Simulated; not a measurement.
An H-capped BAs nanowire along [111], 38 atoms a period besides the caps, stretched and compressed along its axis from its relaxed period of 8.370 Å, atoms relaxed at each length.

Computed with PBE (plane waves to 420 eV, PAW). Mesh 1×1×4. No spin polarisation. Isolated but for its images some 11 Å away. An idealised model, cut from the bulk lattice. Symmetry and one short period hold its shape; lower forms weren't sought. Values not marked SOC lack spin–orbit coupling. Buckling under compression is shut out by symmetry and the short period. Energies are free energies at a Fermi–Dirac width of 0.02 eV, from the unstrained cell.

```tsv
strain (%)	energy (meV a period)	axial force (nN)	PBE gap (eV)
-3.0	+334	-4.38	3.02
-1.5	+82	-2.10	3.06
0.0	0	0.00	3.08
+1.5	(withheld)	(withheld)	(withheld)
+3.0	(withheld)	(withheld)	(withheld)
+6.0	+1156	+6.98	2.94
```

Problem. Fill in the missing entries.

Solution. 
- +1.5, energy (meV a period): +79
- +1.5, axial force (nN): +1.97
- +1.5, PBE gap (eV): 3.09
- +3.0, energy (meV a period): +305
- +3.0, axial force (nN): +3.79
- +3.0, PBE gap (eV): 3.07
